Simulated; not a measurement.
A structure of PtS2 on PtS2 (PtS2 octahedral (1T); facing atoms over hollows or bridges) off equilibrium:

```xyz
6
Lattice="3.5413 0.0000 0.0000 -1.7707 3.0669 0.0000 0.0000 0.0000 26.0200" Properties=species:S:1:pos:R:3 pbc="T T T"
S      1.7707     1.0223     9.0000
Pt     0.0000     0.0000    10.2300
S      0.0000     2.0446    11.4600
S      1.7707     1.0223    14.5600
Pt     0.0000     2.0446    15.7900
S      0.0000     0.0000    17.0200
```

These are PBE+D3(BJ) (plane waves to 420 eV, PAW) values and carry that method's errors. Scalar-relativistic, without spin–orbit coupling. Its k-point mesh 9×9×1, Fermi–Dirac width 0.01 eV. A dipole correction is on.

Task: What forces act on the atoms (eV/Å, in the order given)?

Result: 
| atom | Fx | Fy | Fz |
|---|---|---|---|
| S1 | 0.000 | 0.000 | -0.160 |
| Pt2 | 0.000 | 0.000 | 0.116 |
| S3 | 0.000 | 0.000 | 0.173 |
| S4 | 0.000 | 0.000 | -0.194 |
| Pt5 | 0.000 | 0.000 | -0.090 |
| S6 | 0.000 | 0.000 | 0.154 |
